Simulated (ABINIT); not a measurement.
## Several settings converged on a (111) slab of Pb (cut from a parent of space group no. 225; 2 atoms in the cell)

```xyz
2
Lattice="3.4897 0.0000 0.0000 1.7448 3.0221 0.0000 0.0000 0.0000 16.8493" Properties=species:S:1:pos:R:3 pbc="T T T"
Pb     3.4897     2.0148     7.0000
Pb     0.0000     0.0000     9.8493
```

Base method: PBE, norm-conserving pseudopotentials (PseudoDojo nc-sr-05 PBE standard) (plane waves; ABINIT).

Base settings: pseudos = [Pb.upf]; ecut = 31 Ha; occopt = 7; tsmear = 0.1 eV; ngkpt = 5 5 1; nshiftk = 1; shiftk = 0 0 0; potentials = PseudoDojo nc-sr-05 PBE standard; nband = 19; kptopt = 1.

The count of work is k-points × plane waves × bands × iterations; it is no time. 

**The vacuum**

The mesh stays at the base's, so the ladder's end is converged at best in this setting alone.

Only quantities that move along the ladder and can be compared are tabulated.

| vacuum between outermost atoms (Å) | free energy less the last step's (meV/atom) | largest difference of a force vector from the last step's (eV/Å) | count of work / last |
|---|---|---|---|
| 3.0 | -82.21 | 0.735 | 0.061 |
| 5.0 | -96.98 | 0.392 | 0.11 |
| 7.0 | -15.22 | 0.042 | 0.16 |
| 10.0 | -0.54 | 0.002 | 0.25 |
| 14.0 | -0.01 | 0.000 | 0.87 |
| 20.0 | 0.00 | 0.000 | 1.0 |

Smallest vacuum between outermost atoms (Å) that holds the forces within 0.01 eV/Å of the last step, with all finer ones: 10.0, at 0.25 of the last step's count of work; the step before is off by 0.042 eV/Å.

Smallest vacuum between outermost atoms (Å) that holds the free energy within 2 meV/atom of the last step, with all finer ones: 10.0, at 0.25 of the last step's count of work; the step before is off by 15 meV/atom.

**The k-point mesh**

Only quantities that move along the ladder and can be compared are tabulated.

| ngkpt | free energy less the last step's (meV/atom) | largest difference of a force vector from the last step's (eV/Å) | count of work / last |
|---|---|---|---|
| 2 2 1 | -1189.93 | 0.982 | 0.042 |
| 4 4 1 | 89.75 | 0.274 | 0.25 |
| 5 5 1 | 41.37 | 0.264 | 0.34 |
| 7 7 1 | -15.18 | 0.030 | 0.54 |
| 9 9 1 | -19.42 | 0.257 | 0.73 |
| 11 11 1 | 0.00 | 0.000 | 1.0 |

Coarsest ngkpt that holds the forces within 0.02 eV/Å: not settled: the last two steps still differ by 0.26 eV/Å, over half the tolerance, so the ladder does not show it.

Coarsest ngkpt that holds the free energy within 5 meV/atom: not settled: the last two steps still differ by 19 meV/atom, over half the tolerance, so the ladder does not show it.

**The plane-wave cutoff**

The mesh stays at the base's, so the ladder's end is converged at best in this setting alone.

Only quantities that move along the ladder and can be compared are tabulated.

| ecut | free energy less the last step's (meV/atom) | count of work / last |
|---|---|---|
| 16 Ha | 3395.68 | 0.21 |
| 19 Ha | 589.76 | 0.33 |
| 22 Ha | 70.06 | 0.43 |
| 31 Ha | 0.36 | 0.77 |
| 38 Ha | 0.00 | 1.0 |

Coarsest ecut that holds the free energy within 1 meV/atom of the last step, with all finer ones: 31 Ha; the step before is off by 70 meV/atom.

On the base run: the starting cell has typed, rounded lattice constants, without a prior relaxation at this level. The slab is cut from that crystal, and its faces are unrelaxed. Its lattice was rescaled by up to half a per cent. Without a gap this mesh is coarse (it stands for a supercell whose shortest in-plane vector is 17 Å).

Left out of this page: 3 runs of the series failed or unconverged; 1 run of the series outside the window shown, repeating another row's setting, or not comparable.
